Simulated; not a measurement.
The reference is Ir in the fcc (Cu type) structure (space group Fm-3m, No. 225; a = 3.8708 Å).

Modification: every lattice vector is stretched by 0.55 %; the atoms relax in the strained cell.

Levels (PAW): PBE (420 eV, spin-orbit coupling left out); PBE+SOC (420 eV, with spin-orbit coupling).

The geometry is relaxed with PBE.

```
Item            Result
------------  --------
PBE pressure  -5.5 GPa
```

Predict the pressure from PBE+SOC.

The pressure goes up by 0.8 GPa to -4.7 GPa.

Single points use the geometry relaxed with PBE. The spin-orbit shifts are approximate. Relaxations started from symmetric cells, and stability against distortions was not tested. The runs without spin-orbit coupling are not spin-polarised.
